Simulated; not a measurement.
Consider ZrC in the rock salt structure (space group Fm-3m, No. 225; relaxed with 0.1 eV smearing).

```xyz
2
Lattice="0.0000 2.3544 2.3544 2.3544 0.0000 2.3544 2.3544 2.3544 0.0000" Properties=species:S:1:pos:R:3 pbc="T T T"
Zr     0.0000     0.0000     0.0000
C      2.3544     2.3544     2.3544
```

Cartesian axes are those of the cell as printed.

All numbers come from PBE (PAW; 420 eV plane waves; no SOC).

It is then changed as follows: tensor shear ε_xy = +1.43 % (engineering shear γ = 0.0286), atoms relaxed at fixed cell.

Problem. Predict the stress tensor and what it implies for the stiffness.

Solution. Stress of the strained cell less that of the base (GPa, compression positive):
```
    0.1    -4.4     0.0
   -4.4     0.1     0.0
    0.0     0.0     0.0
```

Then −Δσ/γ with γ = 2ε = 0.0286 gives secant stiffness values (nonlinear terms included at this strain): C66 ≈ 153 GPa.

As a check, the harmonic strain energy −½ V₀ Δσ:ε is 5.1 meV/atom; the computed energy rise is 5.1 meV/atom.

No phonon test of stability was made. The final runs are not spin-polarised.
